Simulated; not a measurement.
# Worked example: self-consistent single point of MgCrF6 (P1, 8 atoms in the cell) in the unnamed code

Method of the run: LDA (PW92), PAW files made with PBE (plane waves; the unnamed code).

This input was run:

Unnamed-code input:
```yaml
crystal:
  lattice:
    - [5.06132800, 0.00000000, 0.00000000]
    - [2.50679100, 4.40367300, 0.00000000]
    - [2.46240300, 1.49071300, 4.72740500]
  atoms:
    - { symbol: Mg, position: [0.20110000, 0.18641000, 0.42575000] }
    - { symbol: Cr, position: [0.99804000, 0.99877000, 0.99882000], spin: 3.0 }
    - { symbol: F, position: [0.80415000, 0.08010000, 0.75409000] }
    - { symbol: F, position: [0.35677000, 0.81144000, 0.74865000] }
    - { symbol: F, position: [0.96612000, 0.61126000, 0.22281000] }
    - { symbol: F, position: [0.61529000, 0.20833000, 0.22069000] }
    - { symbol: F, position: [0.20575000, 0.96148000, 0.21999000] }
    - { symbol: F, position: [0.07896000, 0.35649000, 0.75444000] }
kpoints:
  mp_grid:
    grid: [4, 4, 4]
hamiltonian:
  xc: lda
  pseudopotentials:
    paw: { folder: ./paw }
    kind: paw
magnetization:
  spin_polarized: true
scf:
  occupations:
    method: gaussian
    width: 0.05 eV
output:
  forces: true
  eigenvalues: true
  stress: true
```

The program printed (abridged):

```
WARN basis.ecutwfc = 420 eV, the default
WARN dft: RAYON_NUM_THREADS=1 ignored (pool sized by the plan → 1); use --threads N
Pseudopotentials: kind: paw
Pseudopotential: Mg, paw, valence charge 10
Pseudopotential: Cr, paw, valence charge 14
Pseudopotential: F, paw, valence charge 7
Crystal: 8 atoms, lattice volume = 105.366 Å³
Basis set: ecut = 420 eV, 2087 PW (Γ)
Bands: 43, of which v1, the nominal top of the filled ones, is band 33 counted from 1 (32 counted from 0)
Symmetry: 1 space group operations
Space group: P1 (ITA 1), of the structure as read, at distance tolerance 4.7e-5 Å
Magnetic group: BNS 1.1 (UNI 1), of the structure as read, at distance tolerance 4.7e-5 Å
k-points: 36 of 64 (time reversal used)
PAW frozen core: Mg, regenerated for the run's functional, and the local potential with it
PAW frozen core: Cr, regenerated for the run's functional, and the local potential with it
PAW frozen core: F, regenerated for the run's functional, and the local potential with it
Initial density: superposition of atomic densities (chi_scale 0.1, normalization cell, long waves kept (reshape's long-wave potential 0.10 eV rms))
Starting moments: Σ|m| = 3 μB on 1 of 8 sites
Initial wavefunctions: pseudopotential atomic-orbital guess
Eigensolver: davidson
Functional: x = slater, c = lda
SCF iter   1: F=—  HF=-9995.691490 eV  |F-HF|=—  |Δ(HF+E_count)|=         —  Δρ=6.57e-2 (↑5.81e-2 ↓6.57e-2)  dr2=1.41e1  dr2_m=3.01e-1  M=2.000 μB ∫|m|=2.230 μB  β_m=0.30  ethr=3.10e-3  ⟨swp⟩=6.2  Hψ=13530  notcnv=0
Mixer restart at iter 1: flushing history
all-band conjugate gradients solve this SCF's bands
preconditioner: auto → none
SCF iter   2: F=—  HF=-9993.382566 eV  |F-HF|=—  |Δ(HF+E_count)|=    2.31e0  Δρ=3.12e-2 (↑2.64e-2 ↓3.12e-2)  dr2=3.16e0  dr2_m=1.74e-1  M=2.000 μB ∫|m|=2.151 μB  β_m=0.39  ethr=3.10e-3  ⟨swp⟩=3.0  Hψ=6650  notcnv=0  defer=313
SCF iter   3: F=—  HF=-9992.357318 eV  |F-HF|=—  |Δ(HF+E_count)|=    1.03e0  Δρ=1.47e-2 (↑1.47e-2 ↓1.15e-2)  dr2=4.67e-1  dr2_m=5.12e-2  M=2.000 μB ∫|m|=2.140 μB  β_m=0.52  ethr=3.10e-3  ⟨swp⟩=2.4  Hψ=5888  notcnv=0  defer=313
   [... lines left out ...]
Mixer restart at iter 11: flushing history
SCF iter  12: F=—  HF=-9992.485937 eV  |F-HF|=—  |Δ(HF+E_count)|=   9.68e-8  Δρ=3.11e-5 (↑3.11e-5 ↓2.58e-5)  dr2=1.91e-6  dr2_m=1.85e-7  M=2.000 μB ∫|m|=2.134 μB  β_m=0.40  ethr=2.57e-9  ⟨swp⟩=2.0  Hψ=4830  notcnv=0  defer=311
SCF iter  13: F=—  HF=-9992.485937 eV  |F-HF|=—  |Δ(HF+E_count)|=   3.94e-7  Δρ=1.37e-5 (↑1.37e-5 ↓9.31e-6)  dr2=5.77e-8  dr2_m=9.56e-8  M=2.000 μB ∫|m|=2.134 μB  β_m=0.52  ethr=2.57e-9  ⟨swp⟩=2.0  Hψ=3911  notcnv=0  defer=311
SCF iter  14: F=—  HF=-9992.485937 eV  |F-HF|=—  |Δ(HF+E_count)|=   6.39e-8  Δρ=1.09e-5 (↑1.09e-5 ↓8.77e-6)  dr2=2.20e-7  dr2_m=2.35e-8  M=2.000 μB ∫|m|=2.134 μB  β_m=0.52  ethr=8.74e-11  ⟨swp⟩=2.0  Hψ=5167  notcnv=0  defer=311
SCF iter  15: F=-9992.485937 eV  HF=-9992.485937 eV  |F-HF|=9.42e-9  |Δ(HF+E_count)|=   3.94e-8  Δρ=5.12e-6 (↑5.12e-6 ↓1.90e-6)  dr2=1.34e-8  dr2_m=7.37e-9  M=2.000 μB ∫|m|=2.134 μB  ethr=8.74e-11  ⟨swp⟩=9.8  Hψ=14455  notcnv=0
SCF 1 converged in 15 iterations: F = -9992.485937 eV  dr2 = 1.34e-8
this state was not tested for a lower state beside it, because too few of the mixer's solves of this state at the end of the SCF gave a reading for the test …
SCF converged after 15 iterations
Magnetization: 2.0000 μB (34.0000 up, 32.0000 down)
Absolute magnetization: 2.1429 μB (∫|ρ↑−ρ↓|, with the PAW one-centre terms)
Spin contamination: 0.0249 ħ² per cell (⟨S²⟩ above its minimum at these occupations)
Per-site moments (μB) at R_I (Å): [(0.0011469773496171126, 0.7928146286086888), (1.5599193850872841, 0.7428655498286009), (0.004839811277630988, 0.7428655498286009), (0.009043714080149763, 0.7568580861751405), (0.013336746799477937, [...]
Free energy (F): -9992.485937 eV
Harris-Foulkes:  -9992.485937 eV  (|F-HF|=9.42e-9)
Internal energy: -9992.468288 eV  (E = F + TS)
E sigma→0 (E₀):  -9992.477112 eV
Entropy (-TS):   -0.017649 eV (-2.206 meV/atom)
Fermi energy:    2.193870 eV
--- Per-component energies (eV) ---
  E_band       = -1064.118922
  E_kinetic    = 1542.813228
  E_local      = -8388.596584  (includes V_loc(G=0)·N_el)
  E_nonlocal   = 776.962768
  E_hartree    = 3257.913303
  E_xc         = -589.748395
  E_vxc        = -762.066077  (∫ρ·V_xc dr)
  E_paw        = -2590.851437  (= ΣΔE_a)
  E_vpaw       = -749.067202  (= ΣTr[D̂ρ^β])
  E_aug_tail   = 0.004450  (compensation charges beyond the density's cutoff)
  E_ewald      = -4002.160736
  E_core_change = 1.195115  (= ΣΔE_core)
  E_smearing   = -0.017649  (= −TS)
  E_closure    = -0.000000  (closes the sum)
  Σ components = -9992.485937   (vs F -9992.485937, Δ=0.00e0)
--- Forces (eV/Å), atoms counted from 1 ---
  atom   1  Mg    -0.05931673     0.06854390     0.11362195
  atom   2  Cr     0.13636693     0.11815900    -0.20525140
  atom   3  F      0.27647624    -0.07716072     0.17317579
  atom   4  F     -0.15931431     0.26981903     0.31785662
  atom   5  F      0.06318800     0.20512205    -0.17165452
  atom   6  F      0.18307365    -0.35932636    -0.23939387
   [... lines left out ...]
--- Stress (GPa, compression-positive) ---
       -3.488533       0.222178       0.162407
        0.222189      -3.817218      -0.330805
        0.162405      -0.330803      -4.456672
  P = ⅓ Tr σ = -3.9208 GPa (-39.208 kbar)
  The stress holds the Pulay correction. Without it, at fixed plane waves, as pw.x and ABINIT print it: P = -4.5355 GPa
--- Band table (eV; the first three rows and the last of 72) ---
  k-point 0 ↑: bands = ["-70.8215", "-70.4051", "-42.5432", "-42.4879", "-42.4164", "-37.8633", "-37.8463", "-37.8439", "-20.6851", "-20.0616", "-19.9674", "-19.8396", "-19.5559", "-19.4820", "-4.1644", "-3.9339", "-3.8337", "-3.6930", "-3.1196", [...]
  k-point 1 ↑: bands = ["-70.8215", "-70.4052", "-42.5432", "-42.4879", "-42.4163", "-37.8636", "-37.8462", "-37.8439", "-20.6062", "-20.0559", "-19.9636", "-19.9230", "-19.5658", "-19.4906", "-4.0301", "-3.9231", "-3.7818", "-3.6613", "-3.1711", [...]
  k-point 2 ↑: bands = ["-70.8215", "-70.4052", "-42.5432", "-42.4879", "-42.4163", "-37.8638", "-37.8462", "-37.8439", "-20.4972", "-20.0785", "-20.0189", "-19.9488", "-19.5756", "-19.4997", "-4.0384", "-3.9182", "-3.7959", "-3.3075", "-3.0245", [...]
  k-point 35 ↓: bands = ["-70.4040", "-68.7873", "-40.6512", "-40.5522", "-40.3906", "-37.8614", "-37.8445", "-37.8424", "-20.4532", "-20.0800", "-19.9745", "-19.7988", "-19.5941", "-19.4655", "-4.0825", "-3.6697", "-3.4161", "-3.2281", "-2.8879", [...]
```

The run converged in 15 iterations.

The starting cell comes from a database of computed structures (which also holds hypothetical and non-ambient phases and stackings), without a prior relaxation at this level. Its lattice was rescaled by a random factor within 2.5 % of one. With one magnetic atom in the cell only a parallel order is possible. With a pressure of about -4 GPa the cell is away from its equilibrium volume at this level. The unnamed code's pressure includes its estimate of the finite-basis (Pulay) stress. Without the estimate this run gives -4.54 GPa.
